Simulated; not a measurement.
An input (PBE (plane waves to 420 eV, PAW, no SOC), earlier PAW set):

Input:
```yaml
crystal:
  lattice:
    - [1.9991607228, 1.1542159815, 13.2007994617]
    - [-1.9991607228, 1.1542159815, 13.2007994617]
    - [0, -2.3084319629, 13.2007994617]
  atoms:
    - { symbol: Ir, position: [0.9394504946, 0.9394504946, 0.9394504946] }
    - { symbol: As, position: [0.188122474, 0.188122474, 0.188122474] }
    - { symbol: As, position: [0.4369330956, 0.4369330956, 0.4369330956] }
    - { symbol: Ir, position: [0.6861018102, 0.6861018102, 0.6861018102] }
    - { symbol: Ga, position: [0.0006773631, 0.0006773631, 0.0006773631] }
    - { symbol: Ga, position: [0.2519595857, 0.2519595857, 0.2519595857] }
    - { symbol: Ga, position: [0.4994839448, 0.4994839448, 0.4994839448] }
    - { symbol: Ga, position: [0.747271232, 0.747271232, 0.747271232] }
basis: { ecutwfc: 420, ecutrho_ratio: 4, xc_grid: 2, fft_grid_basis: typed }
kpoints: { mp_grid: { grid: [14, 14, 14] } }
hamiltonian:
  xc: pbe
  dispersion: none
  pseudopotentials: { paw: { folder: ./paw }, kind: paw }
scf: { occupations: { method: fermi_dirac, width: 0.05 }, convergence: { dr2_threshold: 0.0000000008 } }
output: { forces: true, stress: true }
checkpoint: { write: state.ck, write_every: 1000 }
```

Which symmetry and how many k-points will the program report, and about how many plane waves at Γ?

Space group R3m (ITA 160) with 6 operations, k-points 288 of 2744, and 3597 plane waves at Γ.

Each cell is one ordered arrangement of few atoms, which overstates ordering effects compared with a random alloy. Stability against distortions was not tested. The final runs are not spin-polarised. The cell was made from GaAs by this change: x(Ir) = 0.5, 8 atoms, R3m.
